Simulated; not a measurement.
The reference is AlSb in the zinc blende structure (space group F-43m, No. 216; a = 6.157 Å).

It is then changed as follows: an isotropic linear strain of +2.32 %, atoms relaxed at fixed cell.

Levels (PAW, earlier PAW set): PBEsol (420 eV, scalar-relativistic without spin-orbit coupling); HSE06+SOC (420 eV, with spin-orbit coupling).

The geometry is relaxed with PBEsol.

```
Quantity                                    Value
----------------------------  -------------------
PBEsol band gap                           0.96 eV
PBEsol valence-band top at Γ  0.00, 0.00, 0.00 eV
```

With HSE06+SOC at the same geometry, the band gap increases by 0.56 eV (0.96 eV → 1.52 eV); the valence-band top at Γ (three highest Kramers pairs, from the VBM) becomes 0.00, 0.00, -0.71 eV (PBEsol: 0.00, 0.00, 0.00 eV). The threefold valence maximum splits by Δso ≈ 0.71 eV.

Single points use the geometry relaxed with PBEsol. The spin-orbit shifts are approximate. With Sb present, leaving out spin-orbit coupling can change the band edges. Whether these cells are dynamically stable was not tested.
